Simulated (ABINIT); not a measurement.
A self-consistent single point of PbO2 (P4_2/mnm, 6 atoms in the cell) with ABINIT

Level of theory: PBE, norm-conserving pseudopotentials (PseudoDojo nc-sr-05 PBE standard) (plane waves; ABINIT).

Input as run:

```
# PbO2, PseudoDojo nc-sr-05 PBE standard
pp_dirpath "./"
pseudos "Pb.upf, O.upf"
acell 5.0628910000 5.0628910000 3.4553620000 Angstrom
rprim
         1.0000000000    0.0000000000    0.0000000000
         0.0000000000    1.0000000000    0.0000000000
         0.0000000000    0.0000000000    1.0000000000
natom 6
ntypat 2
znucl 82 8
typat 1 1 2 2 2 2
xred
         0.0000000000    0.0000000000    0.0000000000
         0.5000000000    0.5000000000    0.5000000000
         0.3074300000    0.3074300000    0.0000000000
         0.6925700000    0.6925700000    0.0000000000
         0.1925700000    0.8074300000    0.5000000000
         0.8074300000    0.1925700000    0.5000000000
ecut 42
ixc 11
occopt 7
tsmear 0.00734986
nband 34
kptopt 1
ngkpt 5 5 7
nshiftk 1
shiftk 0 0 0
nstep 50
tolvrs 1.0e-10
prtwf 0
prtden 0
enunit 1
```

Log, with long lists cut:

```
 Symmetries : space group P4_2/m n m (#136); Bravais tP (primitive tetrag.)

 -outvars: echo values of preprocessed input variables --------
            acell      9.5674774307E+00  9.5674774307E+00  6.5296878700E+00 Bohr
             ecut      4.20000000E+01 Hartree
           enunit           1
              ixc          11
         kptrlatt        5    0    0      0    5    0      0    0    7
          kptrlen      4.57078151E+01
            natom           6
            nband          34
            ngfft          60      60      40
             nkpt          24
            nstep          50
             nsym          16
           ntypat           2
           occopt           7
          spgroup         136
           tolvrs      1.00000000E-10
           tsmear      7.34986000E-03 Hartree
            typat      1  1  2  2  2  2
             xred      0.0000000000E+00  0.0000000000E+00  0.0000000000E+00
                       5.0000000000E-01  5.0000000000E-01  5.0000000000E-01
                       3.0743000000E-01  3.0743000000E-01  0.0000000000E+00
                       6.9257000000E-01  6.9257000000E-01  0.0000000000E+00
                       1.9257000000E-01  8.0743000000E-01  5.0000000000E-01
                       8.0743000000E-01  1.9257000000E-01  5.0000000000E-01
            znucl       82.00000    8.00000

== DATASET  1 ==================================================================

 Exchange-correlation functional for the present dataset will be:
  GGA: Perdew-Burke-Ernzerhof functional - ixc=11
 Citation for XC functional:
  J.P.Perdew, K.Burke, M.Ernzerhof, PRL 77, 3865 (1996)

 Real(R)+Recip(G) space primitive vectors, cartesian coordinates (Bohr,Bohr^-1):
 R(1)=  9.5674774  0.0000000  0.0000000  G(1)=  0.1045208  0.0000000  0.0000000
 R(2)=  0.0000000  9.5674774  0.0000000  G(2)=  0.0000000  0.1045208  0.0000000
 R(3)=  0.0000000  0.0000000  6.5296879  G(3)=  0.0000000  0.0000000  0.1531467
 Unit cell volume ucvol=  5.9770559E+02 bohr^3
 Angles (23,13,12)=  9.00000000E+01  9.00000000E+01  9.00000000E+01 degrees

 getcut: wavevector=  0.0000  0.0000  0.0000  ngfft=  60  60  40
         ecut(hartree)=     42.000   => boxcut(ratio)=   2.09980

12 -101130 3 -1 1692                          pspcod,pspxc,lmax,lloc,mmax
     nproj     3     2     2     1

12 -101130 2 -1 936                           pspcod,pspxc,lmax,lloc,mmax
     nproj     2     2     1     0

   5.10140303E+03                                ecore*ucvol(ha*bohr**3)

_setup2: Arith. and geom. avg. npw (full set) are    7771.549    7771.538

--- !BeginCycle
solver: {iscf: 7, nstep: 50, nline: 4, wfoptalg: 0, }
tolerances: {tolvrs: 1.00E-10, }
...

     iter   Etot(hartree)      deltaE(h)  residm     vres2
 ETOT  1  -204.84220923811    -2.048E+02 4.095E-01 9.418E+02
 ETOT  2  -205.64184296480    -7.996E-01 2.394E-02 4.558E+02
 ETOT  3  -205.76126897121    -1.194E-01 2.015E-02 5.523E+01
 ETOT  4  -205.77550222140    -1.423E-02 6.478E-03 6.957E-01
 ETOT  5  -205.77554069252    -3.847E-05 7.542E-03 8.222E-02
 ETOT  6  -205.77555455970    -1.387E-05 2.847E-03 1.433E-03
 ETOT  7  -205.77555476611    -2.064E-07 1.334E-03 8.134E-05
 ETOT  8  -205.77555477396    -7.845E-09 1.456E-03 6.120E-06
 ETOT  9  -205.77555477482    -8.613E-10 6.254E-04 1.101E-07
 ETOT 10  -205.77555477483    -1.711E-11 6.136E-04 4.610E-09
 ETOT 11  -205.77555477484    -3.723E-12 3.537E-04 9.143E-11

 At SCF step   11       vres2   =  9.14E-11 < tolvrs=  1.00E-10 =>converged.

 Cartesian components of stress tensor (hartree/bohr^3)
  sigma(1 1)= -3.13027668E-06  sigma(3 2)=  0.00000000E+00
  sigma(2 2)= -3.13027668E-06  sigma(3 1)=  0.00000000E+00
  sigma(3 3)=  1.87766303E-05  sigma(2 1)=  0.00000000E+00

 ----iterations are completed or convergence reached----

 reduced coordinates (array xred) for    6 atoms
       0.000000000000      0.000000000000      0.000000000000
       0.500000000000      0.500000000000      0.500000000000
       0.307430000000      0.307430000000      0.000000000000
       0.692570000000      0.692570000000      0.000000000000
       0.192570000000      0.807430000000      0.500000000000
       0.807430000000      0.192570000000      0.500000000000
 cartesian forces (eV/Angstrom) at end:
    1     -0.00000000000000    -0.00000000000000     0.00000000000000
    2     -0.00000000000000    -0.00000000000000     0.00000000000000
    3      0.03780028271974     0.03780028271974     0.00000000000000
    4     -0.03780028271974    -0.03780028271974     0.00000000000000
    5     -0.03780028271974     0.03780028271974     0.00000000000000
    6      0.03780028271974    -0.03780028271974    -0.00000000000000
 frms,max,avg= 2.5200188E-02 3.7800283E-02   0.000E+00  0.000E+00  0.000E+00 e/A
 length scales=  9.567477430652  9.567477430652  6.529687869980 bohr
              =  5.062891000000  5.062891000000  3.455362000000 angstroms
 Fermi (or HOMO) energy (eV) =   3.29204   Average Vxc (eV)= -10.63030
 Eigenvalues (   eV  ) for nkpt=  24  k points:
 kpt#   1, nband= 34, wtk=  0.00571, kpt=  0.0000  0.0000  0.0000 (reduced coord)
 -14.74882  -14.71662  -13.14748  -13.14748  -12.31115  -12.13840  -12.10387  -12.10387
 -11.95301  -11.86111  -11.83237  -11.82322  -11.82322   -9.85230   -4.74255    0.00666
   0.06487    0.06487    0.93080    1.28671    1.49997    2.43314    2.54638    2.54638
   2.65558    2.65558    3.29725    7.06642    8.93407    8.93407   12.76482   12.79074
  13.78946   13.79213
 prteigrs : prtvol=0 or 1, do not print more k-points.

--- !EnergyTerms
comment             : Components of total free energy in Hartree
kinetic             :  1.14136876407054E+02
hartree             :  4.44320417784079E+01
xc                  : -5.57639897030858E+01
Ewald energy        : -1.43354000308436E+02
psp_core            :  8.53497632492929E+00
local_psp           : -1.42439423131997E+02
non_local_psp       : -3.13216155585479E+01
internal            : -2.05775134191676E+02
'-kT*entropy'       : -4.20583162272331E-04
total_energy        : -2.05775554774838E+02
total_energy_eV     : -5.59943760998257E+03
band_energy         : -1.20935556901304E+01
...

-Cartesian components of stress tensor (GPa)         [Pressure= -1.2275E-01 GPa]
- sigma(1 1)= -9.20959039E-02  sigma(3 2)=  0.00000000E+00
- sigma(2 2)= -9.20959039E-02  sigma(3 1)=  0.00000000E+00
- sigma(3 3)=  5.52427442E-01  sigma(2 1)=  0.00000000E+00

 Calculation completed.
```

The run converged in 11 iterations.

The starting cell comes from a database of computed structures (which also holds hypothetical and non-ambient phases and stackings), without a prior relaxation at this level. Its lattice was rescaled by a random factor within 2.5 % of one. The run gives no clean gap (levels at the Fermi energy touch, overlap or are partly filled at this smearing), which alone does not show that the compound is a metal.

Cost on one core of a shared machine: roughly 8 min.
